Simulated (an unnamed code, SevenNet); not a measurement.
For TaN (P-62m, No. 189), the machine-learned potential SevenNet-0 (trained on PBE and PBE+U data) gives:

* **equilibrium lattice constant a**: 5.226 Å
* **lattice parameter c**: 2.928 Å

Question: What does r²SCAN in the unnamed code (plane waves, PAW) give for the same quantities?

Answer: 
- lattice constant a: 5.202 Å (drops by 0.5 %)
- lattice parameter c: 2.908 Å (decreases by 0.7 %)

Changes are worked out from the printed values.

Unless a cell is named, each level is at its own relaxed cell (SevenNet-0 11.55, r²SCAN 11.36 Å³/atom).

Levels without +SOC leave out spin–orbit coupling, which shifts energies and cells of such heavy elements.

The unnamed code's density-functional and Hartree–Fock values are scalar-relativistic unless marked +SOC, with PAW data made under PBE.

The unnamed code is a program for electronic structure.
